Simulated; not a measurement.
**ZnO-ML (1×1) on WSe2 (1×1), started at parallel, shifted by (2/3,1/3) (WSe2 trigonal-prismatic (1H); facing atoms over hollows or bridges; ZnO-ML a predicted or substrate-bound sheet, here free; layers strained to one cell)**

Levels used, each named beside its values: PBE+D3(BJ) (plane waves to 420 eV, PAW); HSE06 (plane waves to 420 eV, PAW). Geometries and values that name no level are of the first. Spin–orbit coupling is left out; with elements this heavy it can move edges by tenths of an eV. Its k-point mesh 12×12×1, Fermi–Dirac width 0.01 eV. HSE06 ran on meshes of its own (9×9×1); its edges and gaps are taken over the mesh and over extra points off it, mostly where PBE has its edges. A dipole correction is on. The offsets and the alignment type are PBE estimates from the separate layers' edges and leave out mixing between the layers. The stack's PBE gap is no smaller than that of WSe2 alone in the same cell (1.65 eV), so the staggering is marginal at best.

```
Property                                                                                                                                     Value
---------------------------------------------------------------------------------------------------  ---------------------------------------------
gap between facing atomic planes                                                                                                            2.98 Å
step of the vacuum level across the stack (top less bottom)                                                                               +0.18 eV
in-plane strain of ZnO-ML against the same sheet relaxed alone                                                                              +0.4 %
interaction energy of the frozen layers                                                                                               -27.2 meV/Å²
interaction energy without the D3 term at this geometry                                                                                +2.1 meV/Å²
PBE gap over the mesh and listed points off it                                                       1.66 eV, indirect (lowest direct gap 1.68 eV)
valence and conduction edges under the vacuum level of the lower face                                                             5.08 and 3.41 eV
HSE06 gap at the same geometry                                                                                                             2.15 eV
valence and conduction offsets, upper less lower, from the shift of the potential inside the sheets                             -0.10 and -0.10 eV
pair of offsets from the separate layers' vacuum levels                                                                         -0.06 and -0.06 eV
alignment                                                                                                                      type II (staggered)
```

```yaml
crystal:
  lattice:
    - [3.28548, 0.00000, 0.00000]
    - [-1.64274, 2.84531, 0.00000]
    - [0.00000, 0.00000, 24.71000]
  atoms:
    - { symbol: Se, position: [0.66667, 0.33333, 0.36964] }
    - { symbol: W, position: [0.33333, 0.66667, 0.43782] }
    - { symbol: Se, position: [0.66667, 0.33333, 0.50596] }
    - { symbol: Zn, position: [0.00000, 0.00000, 0.62671] }
    - { symbol: O, position: [0.33333, 0.66667, 0.62806] }
```
